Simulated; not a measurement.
# A computed series for Sb: element substitutions

The reference is Sb in the A7 type structure (space group R-3m, No. 166; a = 4.3279 Å, c = 11.3443 Å (hexagonal axes)).

Each row replaces one element on all its sites; cell and atoms are relaxed.

Level of theory: r2SCAN+rVV10, PAW, 500 eV (no spin-orbit coupling).

Candidates:
(a) Sb → B
(b) Sb → P
(c) Sb → Rh

For the base:

```
Property           Result
---------------  --------
Volume per atom  30.67 Å³
```

Problem. Order them by volume per atom, lowest first.

Solution. (a) Sb → B (8.00 Å³), (c) Sb → Rh (15.68 Å³), (b) Sb → P (15.79 Å³)

A substituted structure can be a hypothetical phase: it was relaxed in the symmetry of its start and not tested for stability. Rh left the A7 structure on relaxation and became simple cubic (Pm-3m); B and P stayed in R-3m. No spin polarisation for Rh.
